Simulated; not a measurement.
Computed with PBE (plane waves to 420 eV, PAW).

Host crystal: alpha quartz, with a band gap (PBE, scalar-relativistic without spin-orbit coupling).

Plane-averaged electrostatic potential energy along the normal, in eV from the highest filled level, for O on the (0001) surface of alpha quartz (every outer O closed by H; a constructed slab, bottom: O), one in a cell of 22 Å², started at the site 'top H':

(z (Å), V (eV)): (6.21, 6.97); (6.50, 6.97); (6.78, 6.97); (7.06, 6.97); (7.34, 6.97); (7.62, 6.97); (7.91, 6.97); (8.19, 6.97); (8.47, 6.96); (8.75, 6.95); (9.04, 6.91); (9.32, 6.80); (9.60, 6.52); (9.88, 5.73); (10.17, 2.85); (10.45, -1.79); (10.73, -3.79); (11.01, -2.60); (11.30, -1.29); (11.58, -1.45); (11.86, -1.90); (12.14, -1.17); (12.43, -0.76); (12.71, -0.85); (12.99, -1.58); (13.27, -1.66); (13.56, -1.00); (13.84, -1.27); (14.12, -1.81); (14.40, -1.92); (14.69, -1.51); (14.97, -1.01); (15.25, -0.75); (15.53, -1.16); (15.81, -1.42); (16.10, -1.69); (16.38, -1.58); (16.66, -1.20); (16.94, -1.00); (17.23, -1.12); (17.51, -1.21); (17.79, -1.31); (18.07, -1.40); (18.36, -1.36); (18.64, -1.39); (18.92, -0.97); (19.20, -1.36); (19.49, -1.76); (19.77, -2.29); (20.05, -1.44); (20.33, 0.13); (20.62, 1.74); (20.90, 3.36); (21.18, 5.13); (21.46, 6.92); (21.75, 7.48); (22.03, 7.66); (22.31, 7.72); (22.59, 7.75); (22.87, 7.75); (23.16, 7.76); (23.44, 7.76); (23.72, 7.76); (24.00, 7.76); (24.29, 7.76); (24.57, 7.76); (24.85, 7.76); (25.13, 7.76)

Slab: 22 atoms, 9.4 Å thick at the start with caps and adatoms under the adsorbate (thin: gaps and levels are the slab's own); k 5x5x1, smearing 0.01 eV, dipole-corrected; 10 atoms held, the rest relaxed; no symmetry held; spin-polarised, no spin-orbit, no U, no dispersion correction. The starting moment vanished. At the end the added O is bonded to a surface O (1.48 Å) and to H (1.00 Å): it has inserted into a hydroxyl, giving Si–O–O–H. In PBE it is, or lies within 0.03 eV of, the lowest of the starts that converged.

Question: The surface cell has an area of 21.83 Å². What dipole along the normal does the step between the two vacuum levels imply?

Answer: the top vacuum level lies 0.79 eV above the bottom one; p = −ε₀ A ΔV (ε₀ = 0.005526 e/(V·Å)) gives -0.10 e·Å a cell.
